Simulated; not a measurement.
Candidates (primitive cells; geometry: relaxed with this functional, without spin-orbit coupling):
A. YNi₂ (Fd-3m), a = b = c = 4.998 Å, α = β = γ = 60.00°
B. ScGa₃ (Pm-3m), a = 4.0516 Å, b = 4.0516 Å, c = 4.0516 Å, α = 90.00°, β = 90.00°, γ = 90.00°
C. ScHg (Pm-3m), a = b = c = 3.4672 Å, α = β = γ = 90.00°
D. W (Im-3m), a = b = c = 2.732 Å, α = β = γ = 109.47°
E. Cu (Fm-3m), a = b = c = 2.520 Å, α = β = γ = 60.00°

### Question
Order them by resistivity at 300 K (highest first) at the level PBEsol, DFPT electron-phonon coupling, linearised Boltzmann equation.

### Answer
C (37 μΩ·cm), A (23 μΩ·cm), B (11.9 μΩ·cm), D (5.1 μΩ·cm), E (1.66 μΩ·cm)

Metals; harmonic phonons alone scatter; means over directions. Halving the electron mesh moves these values by up to 9 %; q meshes are mostly untested. Some of the runs warned that the eigensolver left states short of its tolerance. Spin-orbit coupling is left out.

Formula and space group known from diffraction (Crystallography Open Database), not checked to be the room-temperature form: ScGa3 (Pm-3m), ScHg (Pm-3m), YNi2 (Fd-3m). Treated as nonmagnetic (a ferromagnetic start lost its moment, other orders weren't tried): YNi2 (Fd-3m). The missing spin-orbit coupling matters most for ScHg (Pm-3m), W (Im-3m).
